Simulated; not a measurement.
Consider C in the graphite type structure (space group P6_3/mmc, No. 194; a = 2.458 Å, c = 6.563 Å; layered, stacked along the Cartesian z axis). Axes: x lies along a and z along c of the hexagonal cell.

The values are results of PBEsol-D3(BJ), scalar-relativistic without spin-orbit coupling, not measurements.

Before the change:

```
Quantity   Result
--------  -------
Band gap     zero
Pressure  0.0 GPa
```

Now apply this change: the symmetric strain tensor [-0.0001 -0.0092 0.0101; -0.0092 0.0077 -0.0028; 0.0101 -0.0028 0.0094]; the atoms relax in the strained cell.

Question: What does the calculation give for the energy relative to the base after the change?

Answer: The energy rises by 5.7 meV/atom.

Question: Predict the new largest internal atomic displacement.

Answer: The largest internal atomic displacement amounts to 0.022 Å.

Question: What does the calculation give for the band gap after the change?

Answer: The band gap stays zero.

Question: What does the calculation give for the pressure after the change?

Answer: The pressure (mean of the normal stresses, compression positive) goes from zero to -3.3 GPa.

The mesh was chosen for an insulator and is coarse for the gapless case. No phonon test of stability was made.
